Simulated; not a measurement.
Energy of GaSb (space group No. 221) less that of zinc-blende GaSb, by level of theory

GaSb (space group No. 221) is here a hypothetical cell of the CsCl type. No measured value is used here.

### Question
Put these levels in order of the energy of GaSb (space group No. 221) less that of zinc-blende GaSb that they give for GaSb, smallest first: PBE, PBE-D3(BJ), PBEsol, r²SCAN.

### Answer
PBE-D3(BJ) (207 meV/atom), PBEsol (233 meV/atom), PBE (297 meV/atom), r²SCAN (504 meV/atom)

Each level is taken at its own relaxed cell. The program's density-functional and Hartree–Fock values are scalar-relativistic unless marked +SOC, with PAW data made under PBE.
